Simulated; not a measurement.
## CsSnBr3, element substitutions

Consider CsSnBr3 in the cubic perovskite structure (space group Pm-3m, No. 221).

```xyz
5
Lattice="5.7645 0.0000 0.0000 0.0000 5.7645 0.0000 0.0000 0.0000 5.7645" Properties=species:S:1:pos:R:3 pbc="T T T"
Cs     0.0000     0.0000     0.0000
Sn     2.8822     2.8822     2.8822
Br     0.0000     2.8822     2.8822
Br     2.8822     2.8822     0.0000
Br     2.8822     0.0000     2.8822
```

Each row replaces one element on all its sites; cell and atoms are relaxed.

Levels (PAW): PBEsol (420 eV, no spin-orbit coupling); HSE06 (420 eV, without spin-orbit coupling).

Band gaps by level, all at the geometries relaxed with PBEsol:

```tsv
case	PBEsol	HSE06
base	0.22 eV	0.70 eV
Cs → Na	0.13 eV	0.59 eV
Br → I	0.10 eV	0.45 eV
```

Single points use the geometry relaxed with PBEsol. HSE06 gaps are upper bounds (no full band path). Spin-orbit coupling, missing from these runs, would lower the gaps of all three compounds markedly, since their conduction band edge is mostly Sn 5p. No phonon test of stability was made. As relaxed here, NaSnBr3 is a hypothetical phase, not in the database extracts checked. Many cubic perovskites are stable only at high temperature; tilts and polar distortions were not tested. A zero or small gap of NaSnBr3, CsSnBr3 and CsSnI3 can be the functional's error rather than a property of the material.
